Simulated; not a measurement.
Subject: the energy of the reaction between neutral defects in Al (fcc, Fm-3m). Reaction: cell B + cell C → cell A + 8 Al (fcc). The sign is products less reactants.

Cell A: a supercell of 8 sites of Al (fcc, Fm-3m) with one empty Al site amid 12 Al; H off the lattice sites (4 Al at 2.05 Å); the closest two of these centres are 1.6 Å apart; spin state with PBE: run without spin, k-point mesh 10×10×10.
```yaml
crystal:
  lattice:
    - [5.71423, 0.00000, 0.00000]
    - [2.85711, 4.94866, 0.00000]
    - [2.85711, 1.64955, 4.66565]
  atoms:
    - { symbol: Al, position: [0.99293, 0.00707, 0.50143] }
    - { symbol: Al, position: [0.99293, 0.50143, 0.00707] }
    - { symbol: Al, position: [0.00103, 0.49897, 0.49897] }
    - { symbol: Al, position: [0.50103, 0.99897, 0.99897] }
    - { symbol: Al, position: [0.49857, 0.00707, 0.50143] }
    - { symbol: Al, position: [0.49857, 0.50143, 0.00707] }
    - { symbol: Al, position: [0.48269, 0.51731, 0.51731] }
    - { symbol: H, position: [0.80226, 0.19774, 0.19774] }
```

Cell B: a supercell of 8 sites of Al (fcc, Fm-3m) with H off the lattice sites (6 Al at 2.04 Å); spin state with PBE: run without spin, k-point mesh 10×10×10.
```
CELL_PARAMETERS angstrom
      5.71423     0.00000     0.00000
      2.85711     4.94866     0.00000
      2.85711     1.64955     4.66565
ATOMIC_POSITIONS crystal
  Al 0.00000 0.00000 0.00000
  Al 0.99702 0.99702 0.50298
  Al 0.99702 0.50298 0.99702
  Al 0.99702 0.50298 0.50298
  Al 0.50298 0.99702 0.99702
  Al 0.50298 0.99702 0.50298
  Al 0.50298 0.50298 0.99702
  Al 0.50000 0.50000 0.50000
  H  0.25000 0.25000 0.25000
```

Cell C: a supercell of 8 sites of Al (fcc, Fm-3m) with one empty Al site amid 12 Al; spin state with PBE: run without spin, k-point mesh 10×10×10.
```yaml
crystal:
  lattice:
    - [5.71423, 0.00000, 0.00000]
    - [2.85711, 4.94866, 0.00000]
    - [2.85711, 1.64955, 4.66565]
  atoms:
    - { symbol: Al, position: [0.00000, 0.00000, 0.50000] }
    - { symbol: Al, position: [0.00000, 0.50000, 0.00000] }
    - { symbol: Al, position: [0.00000, 0.50000, 0.50000] }
    - { symbol: Al, position: [0.50000, 0.00000, 0.00000] }
    - { symbol: Al, position: [0.50000, 0.00000, 0.50000] }
    - { symbol: Al, position: [0.50000, 0.50000, 0.00000] }
    - { symbol: Al, position: [0.50000, 0.50000, 0.50000] }
```

Reference: Al (fcc, Fm-3m), 8 atoms in the cell, the relaxed perfect crystal repeated, atoms not moved again, k-point mesh 10×10×10 on the run's own vectors.

Computed with an electronic-structure code (plane waves, PAW), its PAW set soft_1, cutoff 420 eV. The structures are at rest with PBE, within the held lattices. Neutral cells; Fermi-Dirac smearing of at most 0.10 eV in the solids, energies taken to zero width. A dispersion term (D3(BJ), or D4 for r2SCAN) was computed beside these levels and is taken off wherever the name lacks it. Space groups of crystals are read within 0.01 Å. No zero-point or thermal terms. Cells are local rest points, mostly with their start's symmetry. No correction for cell size. Cell A has symmetry I4mm within 0.02 Å and got no random move, so less symmetric positions, which may lie lower, weren't tried. Cell B has symmetry Fm-3m within 0.02 Å and got no random move, so less symmetric positions, which may lie lower, weren't tried. Cell C has symmetry Fm-3m within 0.02 Å and got no random move, so less symmetric positions, which may lie lower, weren't tried.

Task: What value does PBE give?

Result: -0.28 eV, for cell B + cell C → cell A + 8 Al (fcc).

The program is a first-principles code.
